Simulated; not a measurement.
Cell and atoms of molten Ni₂₄Al₂₄: The frame is taken from the liquid, at a set temperature of 3000 K (mean kinetic temperature of the stretch 3002 K), run with the CHGNet potential and a short-range wall. The volume is set by the preparation, not predicted. It is a model cell: composition and starting density were chosen by hand, and all elements were melted together. Levels lie close to the Fermi energy in this frame, and no moments were tried. The stretch lasted under a few ps.

```yaml
crystal:
  lattice:
    - [8.75901, 0.00000, 0.00000]
    - [0.00000, 8.75901, 0.00000]
    - [0.00000, 0.00000, 8.75901]
  atoms:
    - { symbol: Ni, position: [0.97861, 0.68319, 0.31173] }
    - { symbol: Ni, position: [0.42340, 0.77892, 0.50854] }
    - { symbol: Ni, position: [0.98484, 0.34945, 0.92561] }
    - { symbol: Ni, position: [0.65896, 0.74262, 0.40088] }
    - { symbol: Ni, position: [0.18862, 0.07980, 0.81325] }
    - { symbol: Ni, position: [0.08223, 0.44502, 0.22928] }
    - { symbol: Ni, position: [0.73986, 0.65315, 0.14919] }
    - { symbol: Ni, position: [0.27698, 0.36943, 0.72627] }
    - { symbol: Ni, position: [0.71203, 0.16837, 0.27889] }
    - { symbol: Ni, position: [0.63215, 0.75023, 0.69891] }
    - { symbol: Ni, position: [0.73148, 0.99398, 0.58478] }
    - { symbol: Ni, position: [0.30053, 0.10428, 0.51911] }
    - { symbol: Ni, position: [0.27716, 0.56218, 0.01167] }
    - { symbol: Ni, position: [0.98630, 0.14379, 0.02679] }
    - { symbol: Ni, position: [0.57324, 0.29024, 0.44459] }
    - { symbol: Ni, position: [0.06336, 0.65630, 0.02369] }
    - { symbol: Ni, position: [0.57960, 0.47469, 0.84424] }
    - { symbol: Ni, position: [0.65214, 0.20500, 0.94491] }
    - { symbol: Ni, position: [0.31130, 0.01454, 0.26760] }
    - { symbol: Ni, position: [0.06731, 0.55835, 0.74011] }
    - { symbol: Ni, position: [0.79984, 0.24747, 0.53251] }
    - { symbol: Ni, position: [0.44541, 0.50378, 0.51265] }
    - { symbol: Ni, position: [0.49136, 0.78875, 0.23249] }
    - { symbol: Ni, position: [0.70252, 0.92166, 0.91966] }
    - { symbol: Al, position: [0.49632, 0.24180, 0.67372] }
    - { symbol: Al, position: [0.82942, 0.97878, 0.21559] }
    - { symbol: Al, position: [0.28112, 0.30328, 0.31713] }
    - { symbol: Al, position: [0.54262, 0.70333, 0.94408] }
    - { symbol: Al, position: [0.09782, 0.20185, 0.68200] }
    - { symbol: Al, position: [0.83522, 0.61669, 0.86961] }
    - { symbol: Al, position: [0.78701, 0.38494, 0.12222] }
    - { symbol: Al, position: [0.98152, 0.91192, 0.85154] }
    - { symbol: Al, position: [0.35945, 0.64677, 0.73211] }
    - { symbol: Al, position: [0.99262, 0.22951, 0.36507] }
    - { symbol: Al, position: [0.51128, 0.35070, 0.08044] }
    - { symbol: Al, position: [0.79227, 0.32350, 0.76212] }
    - { symbol: Al, position: [0.53289, 0.03844, 0.39583] }
    - { symbol: Al, position: [0.15236, 0.51582, 0.50989] }
    - { symbol: Al, position: [0.22177, 0.87703, 0.02685] }
    - { symbol: Al, position: [0.64114, 0.56004, 0.60846] }
    - { symbol: Al, position: [0.13475, 0.86865, 0.50501] }
    - { symbol: Al, position: [0.47862, 0.02135, 0.08325] }
    - { symbol: Al, position: [0.84910, 0.48960, 0.41138] }
    - { symbol: Al, position: [0.88932, 0.73774, 0.57575] }
    - { symbol: Al, position: [0.40834, 0.96109, 0.77628] }
    - { symbol: Al, position: [0.24794, 0.68476, 0.25724] }
    - { symbol: Al, position: [0.52243, 0.55566, 0.26399] }
    - { symbol: Al, position: [0.22766, 0.26668, 0.01706] }
```

All values below come from PBE, scalar-relativistic without spin-orbit coupling (plane waves to 420 eV, PAW). Sampling: one k-point at (1/4, 1/4, 1/4); Fermi-Dirac width 0.1 eV; no spin polarisation. One k-point is coarse where levels lie close to the Fermi energy, as here: forces can move by some tenths of an eV/Å on a denser mesh.

Task: What static pressure (without the ions' kinetic part) does the frame have on this sampling and cutoff?

Result: 6.83 GPa

Task: What forces act on the atoms?

Result: 
```csv
atom,Fx,Fy,Fz
Ni1,0.20,1.93,-0.02
Ni2,-1.73,1.23,-0.10
Ni3,0.99,4.69,-1.36
Ni4,3.58,0.17,1.88
Ni5,4.16,-5.54,7.45
Ni6,-0.35,0.05,-0.72
Ni7,0.82,0.58,-0.77
Ni8,0.30,1.16,0.88
Ni9,0.99,2.48,-1.74
Ni10,-0.13,6.96,3.15
Ni11,-0.14,-0.44,0.31
Ni12,-0.54,0.02,1.35
Ni13,3.98,-1.91,-0.64
Ni14,-0.84,-4.27,2.22
Ni15,-1.70,1.85,-1.51
Ni16,-3.56,1.52,0.24
Ni17,-0.77,-1.01,0.14
Ni18,0.73,-2.00,-0.19
Ni19,-2.41,-0.63,0.07
Ni20,-0.32,0.61,1.46
Ni21,1.03,-0.49,-0.61
Ni22,-5.10,-1.28,-1.42
Ni23,-1.67,3.33,-2.77
Ni24,0.33,0.34,0.37
Al25,0.76,-0.42,1.68
Al26,1.33,-3.98,-1.15
Al27,1.86,-0.46,0.63
Al28,-0.26,1.38,3.05
Al29,-7.37,5.93,-7.56
Al30,-0.42,0.44,0.55
Al31,1.78,0.18,-0.66
Al32,-0.90,-0.41,-0.33
Al33,-1.56,-0.65,0.11
Al34,0.59,-1.34,-0.79
Al35,-2.16,-0.38,0.08
Al36,0.65,0.26,0.45
Al37,-0.13,-2.28,1.12
Al38,0.30,0.18,-1.29
Al39,0.14,0.32,-0.19
Al40,3.66,-5.96,-2.23
Al41,1.17,0.71,0.01
Al42,1.79,0.85,-1.45
Al43,-0.77,-0.79,-0.47
Al44,-0.24,0.42,0.41
Al45,1.95,-1.07,-1.11
Al46,-0.52,0.03,0.60
Al47,0.30,-2.35,0.98
Al48,0.20,0.04,-0.10
```
(forces in eV/Å)
